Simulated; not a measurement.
A periodic model of amorphous In24O39Al2: The frame is taken from the quench, at a set temperature of 300 K (mean kinetic temperature of the stretch 330 K), run with the CHGNet potential and a short-range wall. O atoms were pushed apart under 1.9 Å during the dynamics, to hinder bonds among them. The volume is set by the preparation, not predicted. It is a model cell: composition and starting density were chosen by hand, and all elements were melted together. Levels lie close to the Fermi energy in this frame, and no moments were tried. The stretch lasted under a few ps.

```yaml
crystal:
  lattice:
    - [9.67892, 0.00000, 0.00000]
    - [0.00000, 9.67892, 0.00000]
    - [0.00000, 0.00000, 9.67892]
  atoms:
    - { symbol: In, position: [0.74141, 0.53392, 0.75959] }
    - { symbol: In, position: [0.09782, 0.83715, 0.15870] }
    - { symbol: In, position: [0.04319, 0.43518, 0.06244] }
    - { symbol: In, position: [0.77324, 0.09648, 0.17191] }
    - { symbol: In, position: [0.01061, 0.06656, 0.93897] }
    - { symbol: In, position: [0.65449, 0.97584, 0.48558] }
    - { symbol: In, position: [0.72855, 0.84509, 0.90385] }
    - { symbol: In, position: [0.70797, 0.16771, 0.77047] }
    - { symbol: In, position: [0.04404, 0.68453, 0.83695] }
    - { symbol: In, position: [0.65168, 0.42626, 0.04920] }
    - { symbol: In, position: [0.33953, 0.90338, 0.85426] }
    - { symbol: In, position: [0.02487, 0.01793, 0.60382] }
    - { symbol: In, position: [0.06072, 0.36885, 0.70058] }
    - { symbol: In, position: [0.15434, 0.55377, 0.41053] }
    - { symbol: In, position: [0.87897, 0.69302, 0.50290] }
    - { symbol: In, position: [0.83420, 0.36128, 0.37473] }
    - { symbol: In, position: [0.30965, 0.87705, 0.46551] }
    - { symbol: In, position: [0.46239, 0.02210, 0.14465] }
    - { symbol: In, position: [0.53891, 0.59515, 0.44439] }
    - { symbol: In, position: [0.13293, 0.17715, 0.30251] }
    - { symbol: In, position: [0.40998, 0.33967, 0.23255] }
    - { symbol: In, position: [0.73763, 0.70717, 0.21159] }
    - { symbol: In, position: [0.36903, 0.64443, 0.04147] }
    - { symbol: In, position: [0.35444, 0.26035, 0.88021] }
    - { symbol: O, position: [0.34051, 0.64094, 0.51776] }
    - { symbol: O, position: [0.14440, 0.78273, 0.36821] }
    - { symbol: O, position: [0.85296, 0.34097, 0.16087] }
    - { symbol: O, position: [0.29724, 0.15651, 0.18440] }
    - { symbol: O, position: [0.12243, 0.62511, 0.05755] }
    - { symbol: O, position: [0.27849, 0.39169, 0.71156] }
    - { symbol: O, position: [0.66925, 0.90519, 0.13302] }
    - { symbol: O, position: [0.95309, 0.17547, 0.71884] }
    - { symbol: O, position: [0.00761, 0.06004, 0.18226] }
    - { symbol: O, position: [0.80470, 0.09057, 0.95625] }
    - { symbol: O, position: [0.74326, 0.49444, 0.52415] }
    - { symbol: O, position: [0.30286, 0.85744, 0.07712] }
    - { symbol: O, position: [0.05966, 0.58525, 0.59880] }
    - { symbol: O, position: [0.83451, 0.72196, 0.72967] }
    - { symbol: O, position: [0.75809, 0.14307, 0.38117] }
    - { symbol: O, position: [0.66977, 0.76691, 0.41677] }
    - { symbol: O, position: [0.67009, 0.96810, 0.71167] }
    - { symbol: O, position: [0.50260, 0.21926, 0.69505] }
    - { symbol: O, position: [0.19318, 0.41486, 0.24602] }
    - { symbol: O, position: [0.45518, 0.07322, 0.93831] }
    - { symbol: O, position: [0.41601, 0.85251, 0.65750] }
    - { symbol: O, position: [0.88734, 0.90855, 0.49101] }
    - { symbol: O, position: [0.96547, 0.47933, 0.86359] }
    - { symbol: O, position: [0.04643, 0.31969, 0.46371] }
    - { symbol: O, position: [0.53606, 0.57400, 0.21013] }
    - { symbol: O, position: [0.12923, 0.24898, 0.94289] }
    - { symbol: O, position: [0.50519, 0.72804, 0.88829] }
    - { symbol: O, position: [0.94833, 0.84654, 0.98517] }
    - { symbol: O, position: [0.90206, 0.60115, 0.30390] }
    - { symbol: O, position: [0.41123, 0.43014, 0.01782] }
    - { symbol: O, position: [0.19057, 0.05574, 0.48844] }
    - { symbol: O, position: [0.74277, 0.62728, 0.00522] }
    - { symbol: O, position: [0.51553, 0.53588, 0.66926] }
    - { symbol: O, position: [0.69559, 0.35520, 0.85749] }
    - { symbol: O, position: [0.14247, 0.94872, 0.79245] }
    - { symbol: O, position: [0.45117, 0.38642, 0.43528] }
    - { symbol: O, position: [0.58852, 0.22476, 0.15448] }
    - { symbol: O, position: [0.47499, 0.97087, 0.35209] }
    - { symbol: O, position: [0.26145, 0.67629, 0.82833] }
    - { symbol: Al, position: [0.39864, 0.67046, 0.70405] }
    - { symbol: Al, position: [0.43249, 0.36360, 0.62273] }
```

The numbers are results of PBE, scalar-relativistic without spin-orbit coupling (plane waves to 420 eV, PAW), not measurements. Sampling: the zone centre alone; Fermi-Dirac width 0.02 eV; no spin polarisation. One k-point is coarse where levels lie close to the Fermi energy, as here: forces can move by some tenths of an eV/Å on a denser mesh.

Q: What static pressure (without the ions' kinetic part) does the frame have on this sampling and cutoff?

A: 4.9 kbar

Q: Give the DFT forces beside those of the CHGNet potential, and the mean absolute difference of the components.

A: 
```json
[
 {"atom": "In1", "Fx": "-0.54", "Fy": "-0.06", "Fz": "-0.32", "Fx CHGNet": "-0.41", "Fy CHGNet": "0.06", "Fz CHGNet": "-0.32"},
 {"atom": "In2", "Fx": "-0.50", "Fy": "-0.68", "Fz": "0.34", "Fx CHGNet": "-0.46", "Fy CHGNet": "-0.37", "Fz CHGNet": "0.25"},
 {"atom": "In3", "Fx": "-0.40", "Fy": "-2.04", "Fz": "0.94", "Fx CHGNet": "-0.27", "Fy CHGNet": "-1.71", "Fz CHGNet": "0.78"},
 {"atom": "In4", "Fx": "0.84", "Fy": "0.89", "Fz": "0.07", "Fx CHGNet": "0.59", "Fy CHGNet": "0.68", "Fz CHGNet": "0.20"},
 {"atom": "In5", "Fx": "1.43", "Fy": "0.19", "Fz": "-0.53", "Fx CHGNet": "1.27", "Fy CHGNet": "0.03", "Fz CHGNet": "-0.44"},
 {"atom": "In6", "Fx": "0.53", "Fy": "-0.13", "Fz": "0.50", "Fx CHGNet": "0.47", "Fy CHGNet": "0.07", "Fz CHGNet": "0.36"},
 {"atom": "In7", "Fx": "-0.80", "Fy": "-0.13", "Fz": "-0.09", "Fx CHGNet": "-0.74", "Fy CHGNet": "-0.03", "Fz CHGNet": "-0.08"},
 {"atom": "In8", "Fx": "-0.05", "Fy": "-0.84", "Fz": "0.09", "Fx CHGNet": "-0.13", "Fy CHGNet": "-0.74", "Fz CHGNet": "-0.17"},
 {"atom": "In9", "Fx": "0.19", "Fy": "0.85", "Fz": "0.24", "Fx CHGNet": "0.16", "Fy CHGNet": "0.95", "Fz CHGNet": "0.07"},
 {"atom": "In10", "Fx": "0.02", "Fy": "-0.27", "Fz": "1.47", "Fx CHGNet": "0.02", "Fy CHGNet": "-0.12", "Fz CHGNet": "1.44"},
 {"atom": "In11", "Fx": "1.07", "Fy": "0.30", "Fz": "0.03", "Fx CHGNet": "0.88", "Fy CHGNet": "0.23", "Fz CHGNet": "0.07"},
 {"atom": "In12", "Fx": "-0.17", "Fy": "-0.63", "Fz": "0.18", "Fx CHGNet": "-0.05", "Fy CHGNet": "-0.72", "Fz CHGNet": "0.15"},
 {"atom": "In13", "Fx": "0.34", "Fy": "-0.40", "Fz": "-0.77", "Fx CHGNet": "0.33", "Fy CHGNet": "-0.39", "Fz CHGNet": "-0.63"},
 {"atom": "In14", "Fx": "0.52", "Fy": "-0.07", "Fz": "-0.43", "Fx CHGNet": "0.33", "Fy CHGNet": "-0.15", "Fz CHGNet": "-0.29"},
 {"atom": "In15", "Fx": "0.00", "Fy": "0.32", "Fz": "0.68", "Fx CHGNet": "0.08", "Fy CHGNet": "0.28", "Fz CHGNet": "0.53"},
 {"atom": "In16", "Fx": "0.64", "Fy": "-0.17", "Fz": "0.99", "Fx CHGNet": "0.40", "Fy CHGNet": "-0.07", "Fz CHGNet": "0.70"},
 {"atom": "In17", "Fx": "0.92", "Fy": "0.24", "Fz": "0.37", "Fx CHGNet": "0.85", "Fy CHGNet": "0.05", "Fz CHGNet": "0.21"},
 {"atom": "In18", "Fx": "-0.09", "Fy": "-0.58", "Fz": "0.53", "Fx CHGNet": "0.09", "Fy CHGNet": "-0.58", "Fz CHGNet": "0.43"},
 {"atom": "In19", "Fx": "0.34", "Fy": "-1.03", "Fz": "-0.48", "Fx CHGNet": "0.30", "Fy CHGNet": "-0.95", "Fz CHGNet": "-0.40"},
 {"atom": "In20", "Fx": "-0.61", "Fy": "1.02", "Fz": "2.57", "Fx CHGNet": "-0.39", "Fy CHGNet": "0.92", "Fz CHGNet": "2.09"},
 {"atom": "In21", "Fx": "-0.30", "Fy": "0.03", "Fz": "-0.32", "Fx CHGNet": "-0.18", "Fy CHGNet": "-0.09", "Fz CHGNet": "-0.23"},
 {"atom": "In22", "Fx": "-0.82", "Fy": "0.24", "Fz": "-1.01", "Fx CHGNet": "-0.59", "Fy CHGNet": "0.35", "Fz CHGNet": "-0.84"},
 {"atom": "In23", "Fx": "-0.33", "Fy": "-0.26", "Fz": "-0.43", "Fx CHGNet": "-0.23", "Fy CHGNet": "-0.12", "Fz CHGNet": "-0.21"},
 {"atom": "In24", "Fx": "-0.55", "Fy": "-0.15", "Fz": "0.78", "Fx CHGNet": "-0.41", "Fy CHGNet": "-0.33", "Fz CHGNet": "0.56"},
 {"atom": "O25", "Fx": "-0.82", "Fy": "0.60", "Fz": "-0.78", "Fx CHGNet": "-0.69", "Fy CHGNet": "0.61", "Fz CHGNet": "-0.48"},
 {"atom": "O26", "Fx": "-0.51", "Fy": "-0.80", "Fz": "-1.35", "Fx CHGNet": "-0.51", "Fy CHGNet": "-0.57", "Fz CHGNet": "-1.19"},
 {"atom": "O27", "Fx": "0.29", "Fy": "0.28", "Fz": "-0.62", "Fx CHGNet": "0.24", "Fy CHGNet": "0.32", "Fz CHGNet": "-0.59"},
 {"atom": "O28", "Fx": "1.19", "Fy": "0.30", "Fz": "-0.47", "Fx CHGNet": "0.88", "Fy CHGNet": "0.44", "Fz CHGNet": "-0.40"},
 {"atom": "O29", "Fx": "0.96", "Fy": "1.69", "Fz": "0.39", "Fx CHGNet": "0.76", "Fy CHGNet": "1.28", "Fz CHGNet": "0.37"},
 {"atom": "O30", "Fx": "-0.69", "Fy": "-0.77", "Fz": "0.28", "Fx CHGNet": "-0.43", "Fy CHGNet": "-0.77", "Fz CHGNet": "0.35"},
 {"atom": "O31", "Fx": "0.04", "Fy": "-0.45", "Fz": "-0.57", "Fx CHGNet": "-0.01", "Fy CHGNet": "-0.50", "Fz CHGNet": "-0.55"},
 {"atom": "O32", "Fx": "-1.24", "Fy": "0.78", "Fz": "0.58", "Fx CHGNet": "-1.00", "Fy CHGNet": "0.67", "Fz CHGNet": "0.57"},
 {"atom": "O33", "Fx": "-0.59", "Fy": "-1.30", "Fz": "-0.93", "Fx CHGNet": "-0.49", "Fy CHGNet": "-1.23", "Fz CHGNet": "-0.84"},
 {"atom": "O34", "Fx": "-1.31", "Fy": "-0.23", "Fz": "-0.26", "Fx CHGNet": "-1.01", "Fy CHGNet": "-0.19", "Fz CHGNet": "-0.31"},
 {"atom": "O35", "Fx": "0.43", "Fy": "-0.10", "Fz": "0.17", "Fx CHGNet": "0.32", "Fy CHGNet": "-0.04", "Fz CHGNet": "0.08"},
 {"atom": "O36", "Fx": "0.19", "Fy": "-0.02", "Fz": "0.51", "Fx CHGNet": "0.02", "Fy CHGNet": "-0.03", "Fz CHGNet": "0.44"},
 {"atom": "O37", "Fx": "-0.98", "Fy": "-0.02", "Fz": "0.51", "Fx CHGNet": "-0.88", "Fy CHGNet": "0.00", "Fz CHGNet": "0.56"},
 {"atom": "O38", "Fx": "0.19", "Fy": "0.08", "Fz": "0.46", "Fx CHGNet": "0.28", "Fy CHGNet": "0.01", "Fz CHGNet": "0.53"},
 {"atom": "O39", "Fx": "0.12", "Fy": "0.65", "Fz": "0.63", "Fx CHGNet": "0.15", "Fy CHGNet": "0.58", "Fz CHGNet": "0.61"},
 {"atom": "O40", "Fx": "0.01", "Fy": "-1.03", "Fz": "0.07", "Fx CHGNet": "0.05", "Fy CHGNet": "-0.85", "Fz CHGNet": "0.04"},
 {"atom": "O41", "Fx": "0.48", "Fy": "0.17", "Fz": "-0.17", "Fx CHGNet": "0.57", "Fy CHGNet": "0.08", "Fz CHGNet": "-0.03"},
 {"atom": "O42", "Fx": "0.02", "Fy": "-0.15", "Fz": "0.35", "Fx CHGNet": "-0.18", "Fy CHGNet": "-0.06", "Fz CHGNet": "0.34"},
 {"atom": "O43", "Fx": "-0.06", "Fy": "0.11", "Fz": "-0.02", "Fx CHGNet": "-0.13", "Fy CHGNet": "0.01", "Fz CHGNet": "-0.14"},
 {"atom": "O44", "Fx": "-0.55", "Fy": "0.08", "Fz": "-0.97", "Fx CHGNet": "-0.47", "Fy CHGNet": "0.24", "Fz CHGNet": "-1.01"},
 {"atom": "O45", "Fx": "-0.18", "Fy": "-0.03", "Fz": "-0.84", "Fx CHGNet": "-0.23", "Fy CHGNet": "-0.05", "Fz CHGNet": "-0.60"},
 {"atom": "O46", "Fx": "-0.14", "Fy": "-0.10", "Fz": "0.00", "Fx CHGNet": "-0.44", "Fy CHGNet": "-0.12", "Fz CHGNet": "-0.04"},
 {"atom": "O47", "Fx": "-0.40", "Fy": "0.22", "Fz": "-1.10", "Fx CHGNet": "-0.45", "Fy CHGNet": "0.25", "Fz CHGNet": "-0.88"},
 {"atom": "O48", "Fx": "-0.92", "Fy": "0.30", "Fz": "-0.31", "Fx CHGNet": "-0.71", "Fy CHGNet": "0.35", "Fz CHGNet": "-0.08"},
 {"atom": "O49", "Fx": "0.22", "Fy": "0.08", "Fz": "0.53", "Fx CHGNet": "0.24", "Fy CHGNet": "0.08", "Fz CHGNet": "0.35"},
 {"atom": "O50", "Fx": "0.70", "Fy": "0.81", "Fz": "-0.04", "Fx CHGNet": "0.60", "Fy CHGNet": "0.81", "Fz CHGNet": "-0.01"},
 {"atom": "O51", "Fx": "0.60", "Fy": "0.84", "Fz": "-0.47", "Fx CHGNet": "0.20", "Fy CHGNet": "0.57", "Fz CHGNet": "-0.43"},
 {"atom": "O52", "Fx": "0.52", "Fy": "-0.34", "Fz": "-0.13", "Fx CHGNet": "0.44", "Fy CHGNet": "-0.32", "Fz CHGNet": "-0.07"},
 {"atom": "O53", "Fx": "0.35", "Fy": "-0.11", "Fz": "0.05", "Fx CHGNet": "0.52", "Fy CHGNet": "-0.43", "Fz CHGNet": "0.07"},
 {"atom": "O54", "Fx": "0.41", "Fy": "-0.93", "Fz": "-0.19", "Fx CHGNet": "0.39", "Fy CHGNet": "-0.81", "Fz CHGNet": "-0.22"},
 {"atom": "O55", "Fx": "0.72", "Fy": "0.70", "Fz": "-1.00", "Fx CHGNet": "0.60", "Fy CHGNet": "0.69", "Fz CHGNet": "-0.88"},
 {"atom": "O56", "Fx": "0.23", "Fy": "-0.42", "Fz": "-0.04", "Fx CHGNet": "0.16", "Fy CHGNet": "-0.32", "Fz CHGNet": "-0.03"},
 {"atom": "O57", "Fx": "1.19", "Fy": "-1.01", "Fz": "0.76", "Fx CHGNet": "1.00", "Fy CHGNet": "-1.00", "Fz CHGNet": "0.65"},
 {"atom": "O58", "Fx": "0.02", "Fy": "0.74", "Fz": "-0.20", "Fx CHGNet": "-0.03", "Fy CHGNet": "0.45", "Fz CHGNet": "-0.20"},
 {"atom": "O59", "Fx": "-1.63", "Fy": "0.46", "Fz": "-0.30", "Fx CHGNet": "-1.38", "Fy CHGNet": "0.24", "Fz CHGNet": "-0.17"},
 {"atom": "O60", "Fx": "-0.01", "Fy": "-0.22", "Fz": "1.11", "Fx CHGNet": "0.04", "Fy CHGNet": "-0.22", "Fz CHGNet": "1.12"},
 {"atom": "O61", "Fx": "-0.40", "Fy": "0.82", "Fz": "-0.21", "Fx CHGNet": "-0.45", "Fy CHGNet": "0.98", "Fz CHGNet": "-0.23"},
 {"atom": "O62", "Fx": "-0.17", "Fy": "-0.25", "Fz": "1.22", "Fx CHGNet": "-0.11", "Fy CHGNet": "-0.26", "Fz CHGNet": "1.11"},
 {"atom": "O63", "Fx": "-0.33", "Fy": "-0.08", "Fz": "-0.41", "Fx CHGNet": "-0.23", "Fy CHGNet": "-0.08", "Fz CHGNet": "-0.42"},
 {"atom": "Al64", "Fx": "-0.36", "Fy": "0.60", "Fz": "0.51", "Fx CHGNet": "-0.14", "Fy CHGNet": "0.55", "Fz CHGNet": "0.41"},
 {"atom": "Al65", "Fx": "0.73", "Fy": "1.40", "Fz": "-2.12", "Fx CHGNet": "0.61", "Fy CHGNet": "1.40", "Fz CHGNet": "-1.98"}
]
```
(forces in eV/Å)
Mean absolute difference 0.111 eV/Å against an r.m.s. DFT component of 0.67 eV/Å.
